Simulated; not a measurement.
# LaFeAsO: magnetic orders

Take LaFeAsO (space group P4/nmm, No. 129; non-magnetic) as the base.

```xyz
8
Lattice="3.9661 0.0000 0.0000 0.0000 3.9661 0.0000 0.0000 0.0000 8.4777" Properties=species:S:1:pos:R:3 pbc="T T T"
La     1.9831     0.0000     1.2452
La     0.0000     1.9831     7.2325
Fe     0.0000     0.0000     4.2389
Fe     1.9831     1.9831     4.2389
As     1.9831     0.0000     5.4175
As     0.0000     1.9831     3.0602
O      0.0000     0.0000     0.0000
O      1.9831     1.9831     0.0000
```

Each order is relaxed in cell and atoms; arrows give the starting signs on the magnetic atoms.

The values are results of plane-wave PAW DFT at the PBEsol level (unnamed code 420 eV), scalar-relativistic without spin-orbit coupling, not measurements.

Notes on the quantities. energy relative to the base: σ→0; to 0.01 eV only: unlike meshes or grids; space group: of the atoms, moments ignored.

```json
[
 {"case": "base", "energy relative to the base": "0.00 eV/atom", "shortest interatomic distance": "230.7 pm", "space group": "P4/nmm (No. 129)"},
 {"case": "↑↓↓↑ start, q = (0, 0, 1/2), 16 atoms", "energy relative to the base": "0.00 eV/atom", "shortest interatomic distance": "230.7 pm", "space group": "P4/nmm (No. 129)"},
 {"case": "↑↓↑↓ start, q = (1/2, 1/2, 1/2), 16 atoms", "energy relative to the base": "-0.01 eV/atom", "shortest interatomic distance": "___", "space group": "___"},
 {"case": "↑↓↑↓ start, q = (0, 0, 1/2), 16 atoms", "energy relative to the base": "0.00 eV/atom", "shortest interatomic distance": "230.7 pm", "space group": "P4/nmm (No. 129)"},
 {"case": "↑↓ start, q = (0, 0, 0), 8 atoms", "energy relative to the base": "0.00 eV/atom", "shortest interatomic distance": "230.7 pm", "space group": "P4/nmm (No. 129)"},
 {"case": "↑↓↑↓ start, q = (0, 1/2, 0), 16 atoms", "energy relative to the base": "0.00 eV/atom", "shortest interatomic distance": "230.7 pm", "space group": "P4/nmm (No. 129)"},
 {"case": "non-magnetic", "energy relative to the base": "0.00 eV/atom", "shortest interatomic distance": "230.7 pm", "space group": "P4/nmm (No. 129)"}
]
```

### Question
What belongs in the blanks?

### Answer

- ↑↓↑↓ start, q = (1/2, 1/2, 1/2), 16 atoms, shortest interatomic distance: 233.3 pm
- ↑↓↑↓ start, q = (1/2, 1/2, 1/2), 16 atoms, space group: Cmme (No. 67)

Other magnetic orders, which the real material may have, were not ruled out. Stability against distortions was not tested. Starting moments died away, wholly or in part, for ↑↓↓↑ start, q = (0, 0, 1/2), 16 atoms, the base, ↑↓↑↓ start, q = (0, 0, 1/2), 16 atoms and ↑↓ start, q = (0, 0, 0), 8 atoms and more; another magnetic solution may exist. No Hubbard U is applied, and correlation can decide whether such a compound is a metal. Spin-polarised in the final run: ↑↓↑↓ start, q = (1/2, 1/2, 1/2), 16 atoms; the other runs are not.
